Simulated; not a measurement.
Take CdTe in the zinc blende structure (space group F-43m, No. 216; a = 6.489 Å) as the base. Axes: x, y, z lie along the cube axes.

Computed with plane-wave PAW DFT at the PBEsol level (unnamed code 420 eV), no spin-orbit coupling.

The change: a pure shear with ε_xy = ε_yx = 0.0143, atoms relaxed at fixed cell.

Problem. How does this affect the energy relative to the base and largest internal atomic displacement?

Solution. The energy grows by 1.7 meV/atom; the largest internal atomic displacement amounts to 0.019 Å.

The cells carry an imposed strain or load. No phonon test of stability was made.
